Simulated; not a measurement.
Take ZrN in the rock salt structure (space group Fm-3m, No. 225; a = 4.5864 Å; relaxed with 0.1 eV smearing) as the base. Axes: x, y, z lie along the cube axes.

Structures relaxed with r2SCAN (PAW, no SOC).

Base:

Simulated powder pattern, Cu Kα1, λ = 1.54056 Å (kinematic, ideal powder, no thermal factors, no anomalous dispersion; the 8 strongest lines at most, above 2 %, up to 2θ = 90°):

```json
[
 {"2θ (°)": "33.82", "I/Imax (%)": "100", "hkl": "(111)"},
 {"2θ (°)": "39.25", "I/Imax (%)": "89", "hkl": "(200)"},
 {"2θ (°)": "56.72", "I/Imax (%)": "57", "hkl": "(220)"},
 {"2θ (°)": "67.70", "I/Imax (%)": "43", "hkl": "(311)"},
 {"2θ (°)": "71.15", "I/Imax (%)": "19", "hkl": "(222)"},
 {"2θ (°)": "84.41", "I/Imax (%)": "9.0", "hkl": "(400)"}
]
```

After one change:

Simulated powder pattern, Cu Kα1, λ = 1.54056 Å (kinematic, ideal powder, no thermal factors, no anomalous dispersion; the 8 strongest lines at most, above 2 %, up to 2θ = 90°):

```
2θ (°)  I/Imax (%)
------  ----------
33.87          100
39.21           60
39.49           29
56.66           19
56.87           38
67.67           29
68.04           14
71.25           19
```

Name the change that was made.
(A) isotropic strain +3.86 %
(B) uniaxial stress, 3 GPa compression along z
(C) uniaxial strain ε_xx = −2.70 %
(D) strain tensor (xx, yy, zz, yz, xz, xy) = (+0.55, −1.08, +0.08, −1.56, −0.49, +1.13) %

B, uniaxial stress, 3 GPa compression along z. Its volume per atom is 12.02 Å³ against 12.06 Å³, and its space group is I4/mmm (No. 139).

Stability under load was not tested beyond the relaxation. The final runs are not spin-polarised.
